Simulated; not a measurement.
Step 3 of the relaxation of In on the Sr site in rock-salt SrO, charge −1: positions (Å) and forces (eV/Å). The numbers are results of PBE, PAW (plane waves to 420 eV), not measurements. 2×2×2 shifted k-points, no spin polarisation. The relaxation began from the geometry relaxed at the charge before, with small random moves.

```
64
Lattice="10.3905 0.0000 0.0000 0.0000 10.3905 0.0000 0.0000 0.0000 10.3905" Properties=species:S:1:pos:R:3:forces:R:3 pbc="T T T"
In    -0.1075    -0.1225     0.0775    0.1616    0.2306   -0.1461
Sr     0.0205     2.5834     2.5377   -0.0823   -0.0400   -0.0895
Sr     2.6144     0.0007     2.5212   -0.1527   -0.0382    0.0098
Sr     2.5600     2.5497    -0.0247   -0.1046   -0.0401    0.1065
O     -0.0305    -0.0241     2.5521    0.0424   -0.0123    0.5878
O     -0.0108     2.8522     0.0028    0.0510    0.2287   -0.0141
O      2.8524    -0.0042    -0.0009    0.2113   -0.0215    0.0101
O      2.5984     2.5901     2.5904    0.0272    0.0249   -0.0212
Sr     0.0172     0.0037     5.1518    0.0152    0.0083   -0.1020
Sr     0.0003     2.5627     7.8415   -0.0032   -0.1442    0.0146
Sr     2.5482    -0.0021     7.8592   -0.1037   -0.0259   -0.0587
Sr     2.5886     2.5846     5.1920   -0.0196   -0.0495   -0.0021
O     -0.0280    -0.0187     7.5467    0.0689    0.0283   -0.2765
O      0.0040     2.6089     5.1644    0.0038    0.0692    0.0148
O      2.6090    -0.0015     5.1694    0.0808    0.0057   -0.0037
O      2.5969     2.5949     7.7904   -0.0036    0.0021    0.0076
Sr     0.0070     5.2370    -0.0103    0.0134    0.1496    0.0042
Sr    -0.0133     7.7977     2.5844    0.0407    0.0751   -0.0721
Sr     2.5923     5.1927     2.5784   -0.0224    0.0160   -0.0250
Sr     2.6241     7.8443    -0.0039   -0.1804    0.0311    0.0087
O     -0.0009     5.2103     2.5956    0.0200   -0.0086    0.0857
O     -0.0279     7.8248    -0.0014    0.0147   -0.5404    0.0633
O      2.6084     5.2199    -0.0075    0.0933   -0.0147   -0.0051
O      2.6019     7.7886     2.5919    0.0249   -0.0086   -0.0001
Sr     0.0075     5.1860     5.1917   -0.0131    0.0101   -0.0093
Sr    -0.0002     7.8266     7.7934   -0.0181    0.1563    0.0193
Sr     2.5898     5.1976     7.7993   -0.0203    0.0068    0.0135
Sr     2.5908     7.8053     5.1907   -0.0212    0.0364   -0.0216
O     -0.0008     5.2165     7.7742    0.0114   -0.0298   -0.0749
O      0.0016     7.7860     5.1730   -0.0027   -0.0956   -0.0135
O      2.6033     5.1899     5.1904    0.0074    0.0103   -0.0029
O      2.5951     7.7945     7.7903    0.0373   -0.0097   -0.0039
Sr     5.2461     0.0082    -0.0188    0.1385    0.0251    0.0086
Sr     5.1956     2.5894     2.5781    0.0197   -0.0077   -0.0378
Sr     7.7932     0.0102     2.6097    0.0744   -0.0965   -0.1996
Sr     7.8719     2.5837    -0.0063   -0.0436   -0.0597    0.0367
O      5.2100    -0.0042     2.5965   -0.0251    0.0120    0.1040
O      5.2155     2.6080    -0.0104   -0.0099    0.0782    0.0017
O      7.7868    -0.0310     0.0207   -0.3938    0.0139   -0.0221
O      7.7926     2.5895     2.5951   -0.0039    0.0520    0.0168
Sr     5.1844     0.0018     5.1964   -0.0172   -0.0070    0.0090
Sr     5.1996     2.5834     7.8015    0.0184   -0.0198    0.0018
Sr     7.8448     0.0017     7.7654    0.0789   -0.0427    0.1551
Sr     7.8063     2.5960     5.1869    0.0391   -0.0225   -0.0001
O      5.2165    -0.0048     7.7766   -0.0233    0.0143   -0.0965
O      5.1998     2.5996     5.1896   -0.0084    0.0044   -0.0013
O      7.7876    -0.0063     5.1749   -0.0945    0.0244    0.0087
O      7.7979     2.5970     7.7867    0.0027    0.0091   -0.0160
Sr     5.1949     5.1825    -0.0079    0.0184   -0.0112    0.0014
Sr     5.1961     7.7915     2.5884    0.0426    0.0293   -0.0086
Sr     7.7990     5.1865     2.5884    0.0266    0.0176   -0.0549
Sr     7.7843     7.8003    -0.0194    0.0909    0.0496    0.1008
O      5.1966     5.1879     2.5930   -0.0186    0.0023    0.0222
O      5.2082     7.7807    -0.0030   -0.0187   -0.0798   -0.0237
O      7.7851     5.2050    -0.0059   -0.0712   -0.0043   -0.0126
O      7.7852     7.7815     2.5983   -0.0249   -0.0307    0.0418
Sr     5.1884     5.1866     5.1918    0.0173    0.0091   -0.0028
Sr     5.1981     7.8002     7.7877   -0.0033    0.0344    0.0083
Sr     7.8004     5.1893     7.7930    0.0303    0.0178    0.0184
Sr     7.7976     7.7905     5.1877    0.0291    0.0200    0.0045
O      5.1959     5.1923     7.7807   -0.0084   -0.0026   -0.0047
O      5.1948     7.7854     5.1934   -0.0022   -0.0097   -0.0087
O      7.7900     5.1918     5.1880   -0.0114   -0.0089    0.0109
O      7.7888     7.7864     7.7905   -0.0256   -0.0209   -0.0650
```

The cell's energy here lies 0.14 eV above the relaxed end, reached after 6 steps.
